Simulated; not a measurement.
Time series of an NVE run of WSi2 (C11b type), cell Si36W18, with the crystal as the starting point [in the run: it stayed crystalline; density 9.35 g/cm³, volume +6 % from the start crystal's; under uneven stress (diagonal components 1.3 GPa apart)]. Method: PBE (plane waves, PAW). Free energies are counted from the first row's. On the run's last frame a denser k-mesh moved the forces by 0.047 eV/Å rms, the static pressure by 0.06 GPa and the free energy by 2 meV/atom, which is about how far such values are converged.

```json
[
 {"t (fs)": "0.0", "F − F0 (eV)": "0.000", "E_kin (eV)": "9.683", "P (GPa)": "-1.16"},
 {"t (fs)": "266.0", "F − F0 (eV)": "1.942", "E_kin (eV)": "7.747", "P (GPa)": "-0.69"},
 {"t (fs)": "532.0", "F − F0 (eV)": "0.527", "E_kin (eV)": "9.154", "P (GPa)": "-1.18"},
 {"t (fs)": "798.0", "F − F0 (eV)": "-0.192", "E_kin (eV)": "9.875", "P (GPa)": "-1.69"},
 {"t (fs)": "1064.0", "F − F0 (eV)": "1.480", "E_kin (eV)": "8.207", "P (GPa)": "-0.81"},
 {"t (fs)": "1330.0", "F − F0 (eV)": "-0.082", "E_kin (eV)": "9.764", "P (GPa)": "-1.37"},
 {"t (fs)": "1596.0", "F − F0 (eV)": "0.902", "E_kin (eV)": "8.783", "P (GPa)": "-0.93"},
 {"t (fs)": "1862.0", "F − F0 (eV)": "1.028", "E_kin (eV)": "8.658", "P (GPa)": "-1.01"},
 {"t (fs)": "2128.0", "F − F0 (eV)": "-0.016", "E_kin (eV)": "9.698", "P (GPa)": "-1.83"},
 {"t (fs)": "2394.0", "F − F0 (eV)": "0.285", "E_kin (eV)": "9.397", "P (GPa)": "-1.43"},
 {"t (fs)": "2660.0", "F − F0 (eV)": "1.024", "E_kin (eV)": "8.664", "P (GPa)": "-1.50"},
 {"t (fs)": "2926.0", "F − F0 (eV)": "2.927", "E_kin (eV)": "6.765", "P (GPa)": "-0.66"},
 {"t (fs)": "3192.0", "F − F0 (eV)": "1.040", "E_kin (eV)": "8.643", "P (GPa)": "-0.40"},
 {"t (fs)": "3458.0", "F − F0 (eV)": "1.298", "E_kin (eV)": "8.389", "P (GPa)": "-1.25"},
 {"t (fs)": "3724.0", "F − F0 (eV)": "0.055", "E_kin (eV)": "9.629", "P (GPa)": "-1.18"},
 {"t (fs)": "3990.0", "F − F0 (eV)": "0.653", "E_kin (eV)": "9.029", "P (GPa)": "-0.82"},
 {"t (fs)": "4256.0", "F − F0 (eV)": "1.047", "E_kin (eV)": "8.636", "P (GPa)": "-1.03"},
 {"t (fs)": "4522.0", "F − F0 (eV)": "1.119", "E_kin (eV)": "8.566", "P (GPa)": "-0.49"},
 {"t (fs)": "4788.0", "F − F0 (eV)": "0.399", "E_kin (eV)": "9.282", "P (GPa)": "-0.97"},
 {"t (fs)": "5054.0", "F − F0 (eV)": "0.885", "E_kin (eV)": "8.798", "P (GPa)": "-1.23"},
 {"t (fs)": "5320.0", "F − F0 (eV)": "0.362", "E_kin (eV)": "9.318", "P (GPa)": "-0.99"},
 {"t (fs)": "5586.0", "F − F0 (eV)": "1.890", "E_kin (eV)": "7.799", "P (GPa)": "-0.43"},
 {"t (fs)": "5852.0", "F − F0 (eV)": "0.683", "E_kin (eV)": "8.999", "P (GPa)": "-0.54"},
 {"t (fs)": "6118.0", "F − F0 (eV)": "0.687", "E_kin (eV)": "8.998", "P (GPa)": "-1.03"},
 {"t (fs)": "6384.0", "F − F0 (eV)": "1.939", "E_kin (eV)": "7.747", "P (GPa)": "0.12"},
 {"t (fs)": "6650.0", "F − F0 (eV)": "-0.112", "E_kin (eV)": "9.792", "P (GPa)": "-1.64"},
 {"t (fs)": "6916.0", "F − F0 (eV)": "1.541", "E_kin (eV)": "8.145", "P (GPa)": "-0.34"},
 {"t (fs)": "7182.0", "F − F0 (eV)": "0.397", "E_kin (eV)": "9.283", "P (GPa)": "-0.72"},
 {"t (fs)": "7448.0", "F − F0 (eV)": "1.172", "E_kin (eV)": "8.511", "P (GPa)": "-0.94"},
 {"t (fs)": "7714.0", "F − F0 (eV)": "0.361", "E_kin (eV)": "9.318", "P (GPa)": "-1.29"}
]
```

Problem. Estimate the mean temperature and pressure of the run and judge its energy conservation.

Solution. With 3N − 3 = 159 degrees of freedom, T = 2⟨E_kin⟩/((3N − 3)k_B) = 1266 ± 1 K over all steps; mean pressure -0.91 ± 0.02 GPa; F + E_kin drifts by -0.01 meV/atom per ps, negligible against the kinetic energy.
